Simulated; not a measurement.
The parent structure is a 12-atom supercell of ZrSi$_{2}$ (space group Cmcm, No. 63) at its relaxed geometry.

```yaml
crystal:
  lattice:
    - [1.84434, -7.42919, 0.00000]
    - [3.68867, 0.00000, -3.66679]
    - [3.68867, 0.00000, 3.66679]
  atoms:
    - { symbol: Si, position: [0.89655, 0.65086, 0.40086] }
    - { symbol: Si, position: [0.89655, 0.15086, 0.90086] }
    - { symbol: Si, position: [0.10345, 0.34914, 0.59914] }
    - { symbol: Si, position: [0.10345, 0.84914, 0.09914] }
    - { symbol: Si, position: [0.49961, 0.00010, 0.75010] }
    - { symbol: Si, position: [0.49961, 0.50010, 0.25010] }
    - { symbol: Si, position: [0.50039, 0.99990, 0.24990] }
    - { symbol: Si, position: [0.50039, 0.49990, 0.74990] }
    - { symbol: Zr, position: [0.21168, 0.82208, 0.57208] }
    - { symbol: Zr, position: [0.21168, 0.32208, 0.07208] }
    - { symbol: Zr, position: [0.78832, 0.17792, 0.42792] }
    - { symbol: Zr, position: [0.78832, 0.67792, 0.92792] }
```

The values are results of r2SCAN (PAW, without spin-orbit coupling), not measurements.

Base values:

The pressure is 0.0 GPa. The mean distance from the defect site to its nearest host atoms is 2.39 Å.

Now apply this change: one Si atom is replaced by Pb, atoms relaxed at fixed cell, starting from a slightly rattled geometry.

Task: Predict the new largest displacement of a host atom from its site in the perfect cell.

Result: The largest displacement of a host atom from its site in the perfect cell is 0.20 Å.

Task: What does the calculation give for the pressure after the change?

Result: The pressure goes from zero to 9.7 GPa.

Task: How does this affect the mean distance from the defect site to its nearest host atoms?

Result: The mean distance from the defect site to its nearest host atoms goes up by 0.22 Å, from 2.39 Å to 2.61 Å.

The cell is small, so the values are those of an ordered compound at a high defect concentration; dilute-limit values will differ. The final runs are not spin-polarised. The defect cell is not spin-polarised.
